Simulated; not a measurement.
CsPbBr3: response to strain

Consider CsPbBr3 in the cubic perovskite structure (space group Pm-3m, No. 221; a = 5.7702 Å). Axes: x, y, z lie along the cube axes.

Strains are applied to the cell and any free atomic positions relax.

Calculations: DFT with LDA, PAW potentials and a 420 eV plane-wave cutoff, scalar-relativistic without spin-orbit coupling.

Notes on the quantities. energy relative to the base: free energy F.

```json
[
 {"change": "base", "energy relative to the base": "0 meV/atom", "band gap": "1.17 eV", "volume per atom": "38.42 Å³"},
 {"change": "tensor shear ε_xy = +2.00 %", "energy relative to the base": "+0.7 meV/atom", "band gap": "___", "volume per atom": "38.41 Å³"},
 {"change": "tensor shear ε_xy = +1.33 %", "energy relative to the base": "+0.3 meV/atom", "band gap": "1.12 eV", "volume per atom": "38.42 Å³"},
 {"change": "tensor shear ε_xy = +1.00 %", "energy relative to the base": "+0.2 meV/atom", "band gap": "___", "volume per atom": "38.42 Å³"},
 {"change": "tensor shear ε_xy = +0.67 %", "energy relative to the base": "+0.1 meV/atom", "band gap": "1.14 eV", "volume per atom": "38.42 Å³"},
 {"change": "tensor shear ε_xy = +0.33 %", "energy relative to the base": "0.0 meV/atom", "band gap": "___", "volume per atom": "38.42 Å³"},
 {"change": "tensor shear ε_xy = +1.67 %", "energy relative to the base": "+0.5 meV/atom", "band gap": "1.11 eV", "volume per atom": "38.41 Å³"}
]
```

Q: Complete the table.

A: 
- tensor shear ε_xy = +2.00 %, band gap: 1.10 eV
- tensor shear ε_xy = +1.00 %, band gap: 1.13 eV
- tensor shear ε_xy = +0.33 %, band gap: 1.15 eV

With Pb present, leaving out spin-orbit coupling can change the band edges. No phonon test of stability was made. Many cubic perovskites are stable only at high temperature; tilts and polar distortions were not tested. This is not the structure that CsPbBr3 has at room temperature and ambient pressure.
